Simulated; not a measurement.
Pulling apart zinc-blende ZnSe on a (110) plane

A periodic column of 12 atoms of zinc-blende ZnSe on a (110) plane, 12.2 Å high with a cross-section of 23.25 Å², is opened rigidly by δ between two planes (SeZn and SeZn) that lie 2.03 Å apart in the crystal; no atom relaxes. E is the energy per area over the closed crystal. It reaches 1.29 J/m² at δ = 3.5 Å and 1.305 J/m² at 7 Å, which is taken as W, the work of separation into unrelaxed faces. Rose's binding relation, made for metals, has E = W·[1 - (1 + t)·exp(-t)] with t = δ/λ, so each row gives a t, and t should be a line through zero in δ. At large t a small error in W moves t much: 1 % in W is about 0.05 at t = 3. Level of theory: PBE (plane waves to 420 eV, PAW). All rows share a 7×5×3 k mesh and Fermi-Dirac smearing of 0.05 eV (energies taken to zero smearing), without spin polarisation or spin-orbit coupling.

```csv
δ (Å),t,E (J/m²)
0.30,0.58,0.149
0.45,0.87,0.283
0.60,1.17,0.426
0.80,1.57,0.609
1.00,1.99,0.770
1.70,?,?
```

Taking a straight line for t over the 5 complete rows: With u = δ - 0.63, the rows have u = -0.33000, -0.18000, -0.03000, 0.17000, 0.37000. Means: u 0, t 1.236. About the means, the sum of products is 0.62010 and the sum of squares of u is 0.30800; the slope is their ratio. Least squares gives t = 1.236 + 2.013·u. Residuals (row less fit): 0.008, -0.004, -0.006, -0.008, 0.009; standard error 0.009 (degrees of freedom: 3). The slope gives λ = 0.50 Å, and the line's value at δ = 0 is -0.03, where the relation has zero. The relation's largest opening stress is W/(e·λ) = 1.305/(2.718 × 0.50) × 10 = 10 GPa; the steepest step between computed openings has 10 GPa.

What does the fit predict for t at δ = 1.70, and how far is the calculated value from it?

u = 1.07000, so t = 1.236 + 2.013 × 1.07000 = 3.390. The calculation gives 3.41, 0.020 above the prediction (0.7 % of the range of t in the table). The row lies outside the fitted rows, so this is an extrapolation.

 Openings of 0.15, 1.3, 2.2 and 2.8 Å were run too and aren't shown. Only series are tabulated where E rises all the way to W of 0.6 J/m² or more and the shown t lie near a line through zero, so the table doesn't show how often the relation holds.

In energy, the predicted t means E = 1.305 × [1 - (1 + 3.39)·exp(-3.39)] = 1.11 J/m², against 1.11 J/m² from the run.

Each row is one calculation, so residuals can be the form's limits or numerical noise.
